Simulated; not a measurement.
Base system: ZrSe₂ in the CdI2 type structure (space group P-3m1, No. 164; a = 3.735 Å, c = 6.032 Å).

The other end (x = 1) is ZrO$_{2}$ in a hypothetical CdI2 type structure (space group P-3m1, No. 164): 14.14 Å³/atom, gap 3.97 eV.

Level of theory: PBE-D3(BJ), spin-orbit coupling left out.

Base values:

| Quantity | Value |
|---|---|
| Density | 5.68 g/cm³ |

One thing is altered: O replaces 50.0 % of the Se, ordered in a cell of 6 atoms (starting symmetry C2/m) and fully relaxed. The relaxation leaves the CdI2 type structure: each Se ends with four Zr neighbours instead of three.

Tabulated Pauling electronegativity and covalent radius: Se 2.55, 1.20 Å; O 3.44, 0.66 Å.

Starting cell:

```xyz
6
Lattice="-3.4543 0.0000 0.0000 0.0000 -5.9831 0.0000 1.7272 2.9915 5.5782" Properties=species:S:1:pos:R:3 pbc="T T T"
Zr     0.0000     0.0000     0.0000
Zr    -1.7272    -2.9915     0.0000
Se     0.0000    -3.9887     1.4786
O     -1.7272    -0.9972     1.4786
O     -1.7272     0.9972     4.0996
Se     0.0000    -1.9944     4.0996
```

Predict the new density and gap character.

The density grows by 0.10 g/cm³, from 5.68 g/cm³ to 5.78 g/cm³; the gap character (in this cell's own zone, which can be folded) comes out as indirect, Y₂ → k = (0.100, -0.300, 0.167) in the run's primitive reciprocal basis.

These are small ordered cells, not random alloys; other orderings at the same x differ. Relaxations keep the symmetry of their start, so a distortion to a lower symmetry is not found. Labels are those of the standard path for the cell's own space group.
